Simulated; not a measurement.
## Point defect Ga on the In site (Ga_In) in metastable zinc-blende InN

These are PBE, PAW (plane waves to 420 eV) values and carry that method's errors. Cell and caveats: 64-site cell; 2×2×2 shifted k-points; start: the In site; no spin–orbit coupling; not converged in cell size.

Neighbours after relaxation, in Å: of the Ga atom: N 2.02, N 2.02, N 2.02, N 2.02.

```
charge         moment (μB)  largest move off a lattice site (Å)
------  ------------------  -----------------------------------
0       not spin-polarised                                 0.17
```
